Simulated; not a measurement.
The reference is PbTe in the rock salt structure (space group Fm-3m, No. 225).

```
CELL_PARAMETERS angstrom
      0.00000     3.26715     3.26715
      3.26715     0.00000     3.26715
      3.26715     3.26715     0.00000
ATOMIC_POSITIONS crystal
  Te 0.50000 0.50000 0.50000
  Pb 0.00000 0.00000 0.00000
```

Cartesian axes are those of the cell as printed.

Computed with r2SCAN, no spin-orbit coupling.

Before the change:

| Item | Value |
|---|---|
| Volume per atom | 34.87 Å³ |
| Hole mass | 0.57 mₑ along k, 0.088 mₑ across (at L) |
| Pressure | 0.00 GPa |

Perturbation: compressive biaxial strain of 0.83 % in the plane normal to [111], as in epitaxy on a mismatched substrate; the out-of-plane cell vector and the atoms relax.

### Question
What does the calculation give for the volume per atom, hole mass and pressure after the change?

### Answer
The volume per atom drops by 0.28 Å³, from 34.87 Å³ to 34.59 Å³; the hole mass goes from 0.57 mₑ along k, 0.088 mₑ across (at L) to 0.51 mₑ along k, 0.084 mₑ across (at the former L point along the strain normal [111], called T in the strained crystal); the pressure (mean of the normal stresses, compression positive) goes from zero to 0.35 GPa.

With Pb and Te present, leaving out spin-orbit coupling can change the band edges. The levels and masses belong to the bands next to the band gap. Masses are band curvatures over ±0.01 Å⁻¹ around the edge. Along k means along the line from Γ to the band edge. No phonon test of stability was made.
